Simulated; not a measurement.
## GeTe (Fm-3m, No. 225, 2 atoms in the cell; start COD 1539475)

All values below come from LDA (PAW).

Run with plane-wave cutoff 520 eV, 10×10×10 k mesh, Fermi–Dirac smearing 0.01 eV, scalar-relativistic PAW data made under PBE.

Cell (relaxed at this level):

```
CELL_PARAMETERS angstrom
      0.00000     2.93094     2.93094
      2.93094     0.00000     2.93094
      2.93094     2.93094     0.00000
ATOMIC_POSITIONS crystal
  Ge 0.00000 0.00000 0.00000
  Te 0.50000 0.50000 0.50000
```

```yaml
band_gap: 0.16 eV (on the SCF k mesh)
direct gap at Γ: 5.52 eV
bulk modulus B0: 60.3 GPa
```

Note: the relaxation could not lower the start's symmetry, so the cell can be a saddle point above a distorted one; the bulk modulus is −V dP/dV from two relaxed cells at ±2 % in volume.

Spin–orbit coupling is not included; it can close the smallest gap of 0.16 eV.

Computed values are for the static lattice.

Cost on a shared machine: about 40 core-seconds (a rough figure).

The program is a first-principles code.
